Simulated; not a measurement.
Mg_Al+V_N in metastable zinc-blende AlN: one set of geometries, relaxed with PBE, evaluated (PAW, plane waves to 420 eV, 500 eV under r2SCAN) with PBE, r2SCAN.

Cell and caveats: 64-site cell; 2×2×2 shifted k-points; start: the Al site; N 1.91 Å away; charged states image-corrected; finite-size errors of tenths of an eV; relaxed from one start, so a lower configuration may exist.

```tsv
quantity	PBE	r2SCAN
host gap (eV)	3.31	3.92
ε(+1/0) above the VBM (eV)	0.84	1.19
largest moment on one atom at charge +1, where the cell's total is 1 μB (μB)	0.02	0.02
neutral formation energy against fcc Al, hcp Mg, N2 molecule in a box (eV)	4.99	5.67
```

PBE narrows the gap by 0.61 eV against r2SCAN, the highest level run, and puts the ε(+1/0) level 0.35 eV closer to the valence-band maximum.

The program is a first-principles code.
